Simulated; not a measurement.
Start from SnO (space group P4/nmm, No. 129; layered, stacked along the Cartesian z axis; relaxed with 0.1 eV smearing).

```yaml
crystal:
  lattice:
    - [3.76851, 0.00000, 0.00000]
    - [0.00000, 3.76851, 0.00000]
    - [0.00000, 0.00000, 4.55708]
  atoms:
    - { symbol: Sn, position: [0.50000, 0.00000, 0.74617] }
    - { symbol: Sn, position: [0.00000, 0.50000, 0.25383] }
    - { symbol: O, position: [0.50000, 0.50000, 0.00000] }
    - { symbol: O, position: [0.00000, 0.00000, 0.00000] }
```

Cartesian axes are those of the cell as printed.

Calculations: PBEsol-D3(BJ) (PAW, spin-orbit coupling left out).

Before the change:

- Shortest interatomic distance: 2.211 Å
- Pressure: 0.0 GPa

Perturbation: uniaxial strain ε_xx = +1.20 %, all other strain components held at zero, atoms relaxed at fixed cell.

Task: Estimate the effect on the energy relative to the base, shortest interatomic distance, pressure and largest internal atomic displacement.

Result: The energy goes up by 0.7 meV/atom; the shortest interatomic distance stays essentially unchanged (2.211 Å against 2.213 Å); the pressure (mean of the normal stresses, compression positive) goes from zero to -0.8 GPa; the largest internal atomic displacement amounts to 0.010 Å.

No phonon test of stability was made. The final runs are not spin-polarised.
